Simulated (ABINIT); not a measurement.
Input and output of a self-consistent single point for N₂ (P1, 4 atoms in the cell) (ABINIT).

Method of the run: PBEsol, norm-conserving pseudopotentials (PseudoDojo nc-sr-04 PBEsol standard) (plane waves; ABINIT).

The change in words: atoms moved at random. Reference geometry:
```xyz
4
Lattice="4.1474 0.0000 0.0000 0.0000 4.1474 0.0000 0.0000 0.0000 5.4288" Properties=species:S:1:pos:R:3 pbc="T T T"
N      3.7504     3.7504     0.0000
N      0.3970     0.3970     0.0000
N      2.4707     1.6767     2.7144
N      1.6767     2.4707     2.7144
```

Reference input (self-consistent single point, DFT, PBEsol, plane waves, norm-conserving pseudopotentials (PseudoDojo nc-sr-04 PBEsol standard)): pseudos = [N.upf]; ecut = 42 Ha; occopt = 1; ngkpt = 6 6 4; nshiftk = 1; shiftk = 0 0 0; potentials = PseudoDojo nc-sr-04 PBEsol standard; nband = 12; kptopt = 1; nstep = 80; tolvrs = 1e-10; diemac = 6. This run's input differs from it in these lines:

```diff
@@ -13,6 +13,6 @@
 xred
-         0.9042800000    0.9042800000    0.0000000000
-         0.0957200000    0.0957200000    0.0000000000
-         0.5957200000    0.4042800000    0.5000000000
-         0.4042800000    0.5957200000    0.5000000000
+         0.8926740000    0.9038650000    0.9918220000
+         0.0923480000    0.0897140000    0.9988150000
+         0.6075300000    0.4053410000    0.5062980000
+         0.4074480000    0.6010790000    0.5030650000
 ecut 42
```

Output (repeated stretches shortened):

```
--- !BeginCycle
solver: {iscf: 7, nstep: 80, nline: 4, wfoptalg: 0, }
tolerances: {tolvrs: 1.00E-10, }
...

     iter   Etot(hartree)      deltaE(h)  residm     vres2
 ETOT  1  -41.245107358729    -4.125E+01 1.142E-01 1.658E+02
 ETOT  2  -41.320410388449    -7.530E-02 6.492E-03 2.434E+01
 ETOT  3  -41.324754075830    -4.344E-03 1.335E-03 8.242E-01
 ETOT  4  -41.324646716768     1.074E-04 2.056E-03 6.187E-01
 ETOT  5  -41.324572155602     7.456E-05 9.574E-04 9.238E-01
   [... 5 lines left out ...]
 ETOT 11  -41.324787318636    -4.306E-11 6.995E-04 4.965E-08
 ETOT 12  -41.324787318640    -3.801E-12 6.590E-04 3.536E-09
 ETOT 13  -41.324787318641    -7.461E-13 3.606E-04 4.604E-10
 ETOT 14  -41.324787318640     5.045E-13 5.365E-04 5.505E-11
 At SCF step   14       vres2   =  5.51E-11 < tolvrs=  1.00E-10 =>converged.

 Cartesian components of stress tensor (hartree/bohr^3)
  sigma(1 1)=  3.59389309E-04  sigma(3 2)=  6.88992472E-07
  sigma(2 2)=  3.31897615E-04  sigma(3 1)=  1.06709209E-05
  sigma(3 3)= -8.36174778E-06  sigma(2 1)= -1.04663212E-04

 ----iterations are completed or convergence reached----

 reduced coordinates (array xred) for    4 atoms
       0.892674000000      0.903865000000      0.991822000000
       0.092348000000      0.089714000000      0.998815000000
       0.607530000000      0.405341000000      0.506298000000
       0.407448000000      0.601079000000      0.503065000000
 cartesian forces (eV/Angstrom) at end:
    1      2.77426691923741     2.57219708369003     0.13469717442672
   [... lines left out ...]
 Fermi (or HOMO) energy (hartree) =  -0.23804   Average Vxc (hartree)=  -0.23476
   [... lines left out ...]
total_energy        : -4.13247873186402E+01
total_energy_eV     : -1.12450465066038E+03
band_energy         : -8.38438126920432E+00
...

-Cartesian components of stress tensor (GPa)         [Pressure= -6.6974E+00 GPa]
- sigma(1 1)=  1.05735967E+01  sigma(3 2)=  2.02708550E-02
- sigma(2 2)=  9.76476332E+00  sigma(3 1)=  3.13949280E-01
- sigma(3 3)= -2.46011072E-01  sigma(2 1)= -3.07929749E+00

 Calculation completed.
```

The run converged in 14 iterations. Against the reference run the free energy rises by 53.7 meV/atom, the pressure goes from -3.25 to -6.70 GPa, the largest force goes from 2.707 to 6.769 eV/Å and the gap on the mesh goes from 6.748 to 6.444 eV.

The starting cell comes from a database of computed structures (which also holds hypothetical and non-ambient phases and stackings), without a prior relaxation at this level. Its lattice was rescaled by a random factor within 2.5 % of one. For this run, on top of that: atoms moved at random. The pressure of about -7 GPa comes mainly from the stretched N–N bonds, so it doesn't tell how far the cell is from its equilibrium volume. Forces in this geometry exceed 1 eV/Å.

Cost on one core of a shared machine: roughly 5 min.
